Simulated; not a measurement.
Start from SnSe in the rock salt structure (space group Fm-3m, No. 225; a = 6.0604 Å). Axes: x, y, z lie along the cube axes.

Level of theory: plane-wave PAW DFT at the PBE level (unnamed code 420 eV), no SOC, earlier PAW set.

Base values:

The pressure is 0.0 GPa. The shortest interatomic distance is 3.030 Å.

It is then changed as follows: strain tensor (xx, yy, zz, yz, xz, xy) = (+1.03, −1.25, −1.99, −0.86, −0.90, +1.38) %; the atoms relax in the strained cell.

What happens to the pressure?

The pressure (mean of the normal stresses, compression positive) goes from zero to 1.2 GPa.

What happens to the shortest interatomic distance?

The shortest interatomic distance falls by 0.060 Å, from 3.030 Å to 2.970 Å.

What does the calculation give for the energy relative to the base after the change?

The energy increases by 9.4 meV/atom.

Whether these cells are dynamically stable was not tested. The final runs are not spin-polarised. Gaps under 0.05 eV, about the width of the smearing, are given as zero.
